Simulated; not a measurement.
This concerns the formation energy of B6C (Fd-3) from the elements. Reaction: C (graphite) + 6 B (R-3m) → B6C (Fd-3). The sign is products less reactants. The value is per atom of the solid.

B6C (Fd-3), 28 atoms in the cell; this is a structure built by hand that this text hasn't matched to a measured one, k-point mesh 5×5×5 on the run's own vectors.
```xyz
28
Lattice="0.0000 6.3646 6.3646 6.3646 0.0000 6.3646 6.3646 6.3646 0.0000" Properties=species:S:1:pos:R:3 pbc="T T T"
B     10.4041     9.5828     8.1231
B     10.4041     9.5110    10.9707
B      8.6897     9.5110     8.1231
B      8.6897     9.5828    10.9707
B     10.9707    10.4041     9.5110
B      8.1231    10.4041     9.5828
B     10.9707     8.6897     9.5828
B      8.1231     8.6897     9.5110
B      9.5828    10.9707     8.6897
B      9.5110     8.1231     8.6897
B      9.5110    10.9707    10.4041
B      9.5828     8.1231    10.4041
B      7.2218     6.3287     4.9408
B      7.2218     6.4005     7.7884
B      5.5074     6.4005     4.9408
B      5.5074     6.3287     7.7884
B      7.7884     7.2218     6.4005
B      4.9408     7.2218     6.3287
B      7.7884     5.5074     6.3287
B      4.9408     5.5074     6.4005
B      6.3287     7.7884     5.5074
B      6.4005     4.9408     5.5074
B      6.4005     7.7884     7.2218
B      6.3287     4.9408     7.2218
C      4.7734     4.7734     7.9557
C      7.9557     4.7734     4.7734
C      4.7734     7.9557     4.7734
C      7.9557     7.9557     7.9557
```

C (graphite, P6₃/mmc), 4 atoms in the cell, k-point mesh 18×18×6 on the run's own vectors. Conventional cell: a = 2.4650 Å, b = 2.4650 Å, c = 6.7411 Å, α = 90.00°, β = 90.00°, γ = 120.00°.

B (R-3m), 12 atoms in the cell, k-point mesh 8×8×8 on the run's own vectors. Conventional cell: a = b = 4.861 Å, c = 12.461 Å, α = β = 90.00°, γ = 120.00°.

All numbers come from an electronic-structure code, plane waves with PAW, its PAW set soft_1, cutoff 420 eV, 500 eV for r2SCAN. The structures are at rest with PBE+D3(BJ); other levels are single points on them. Neutral cells; Fermi-Dirac smearing of at most 0.05 eV in the solids, energies taken to zero width. The lattices are those relaxed with PBE+D3(BJ), so at other levels the solids can be strained, which adds to the spread. Larger cells are relaxed from a start prepared with the learned potential CHGNet, on a coarser mesh till forces fall under 0.03 eV/Å, which some starts already meet. A dispersion term (D3(BJ), or D4 for r2SCAN) was computed beside these levels and is taken off wherever the name lacks it. Space groups of crystals are read within 0.01 Å. Nuclei at rest; no vibrational terms. Cells are local rest points, mostly with their start's symmetry.

Q: What is the computed value (r2SCAN)?

A: 1.30 eV/atom, for C (graphite) + 6 B (R-3m) → B6C (Fd-3).

Q: How does the value move with the functional?

A: 
```
Level       value (eV/atom)  less r2SCAN
----------  ---------------  -----------
PBE                    1.22        -0.08
PBE+D3(BJ)             1.33         0.03
```

The levels shown span 0.11 eV/atom, from PBE (1.22) to PBE+D3(BJ) (1.33).
